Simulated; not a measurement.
Levels about the gap of amorphous carbon (C$_{128}$) (128 atoms in a cell of 989 Å³, 2.58 g/cm³; zone centre alone, so wide bands show as single levels with stretches between that a denser mesh fills), at the geometry that PBE relaxed, where it gives 6.9 GPa on a denser mesh. The participation number counts the atoms over which a state spreads; weights are charges in smoothed Voronoi cells. The levels come from a single point, so bond lengths are those of that geometry. Method of the levels: PBE, scalar-relativistic without spin-orbit coupling. Sampling: the zone centre alone; Fermi-Dirac width 0.01 eV; collinear spin, started from moments on atoms (at the end a net moment of 0.0 μB, with unpaired spins of both signs, a broken-symmetry state; no other order was tried). In the spin-polarised cell the level spacing at the Fermi energy can part levels of unlike spin. The spacing of 0.15 eV is well above the smearing width, but it is a value of this cell at the zone centre alone, not a converged gap of the glass.

The cell was made by melting and quenching with the CHGNet potential and then relaxed with DFT. The hot cell started wider than the set density and was brought back towards it in steps. It is the lowest in DFT energy of 4 quenches. It is a model cell: composition and starting density were chosen by hand, and all elements were melted together. No dispersion term was used. A short ab initio anneal came between quench and relaxation. Its density started from a set value of 2.76 and ended at 2.58 g/cm³. The simulated quench (nominally 1600 K/ps over its main leg) is rapid and tends to freeze in more defects than a deposited or slowly cooled glass has. One small periodic cell is one sample of the glass; other quenches scatter about these values. The volume was held where the preparation left it and the shape relaxed, at a PBE pressure of 6.9 GPa. Stress components on the final sampling reach 7.0 GPa. On a 2×2×2 Γ-centred mesh force components of up to 0.17 eV/Å stay, since the relaxation ran on one k-point at (1/4, 1/4, 1/4).

| E - E(highest filled), eV | filling | spin | participation number | largest on | weight C |
|---|---|---|---|---|---|
| -0.48 | filled | dn | 37.1 | C, 3 neighbours | 1.00 |
| -0.40 | filled | up | 53.3 | C, 3 neighbours | 1.00 |
| -0.37 | filled | dn | 46.8 | C, 2 neighbours | 1.00 |
| -0.30 | filled | dn | 40.3 | C, 3 neighbours | 1.00 |
| -0.29 | filled | up | 24.0 | C, 3 neighbours | 1.00 |
| -0.05 | filled | up | 38.0 | C, 3 neighbours | 1.00 |
| 0.00 | filled | dn | 42.3 | C, 3 neighbours | 1.00 |
| 0.15 | empty | up | 35.7 | C, 3 neighbours | 1.00 |
| 0.17 | empty | up | 18.4 | C, 3 neighbours | 1.00 |
| 0.21 | empty | dn | 41.1 | C, 3 neighbours | 1.00 |
| 0.26 | empty | dn | 32.4 | C, 2 neighbours | 1.00 |
| 0.33 | empty | up | 36.1 | C, 3 neighbours | 1.00 |
| 0.38 | empty | dn | 16.6 | C, 2 neighbours | 1.00 |
| 0.49 | empty | up | 50.5 | C, 3 neighbours | 1.00 |

Most localised among these is the empty level at +0.38 eV, on a C atom, which has 2 neighbours (C 1.33 Å, C 1.43 Å).
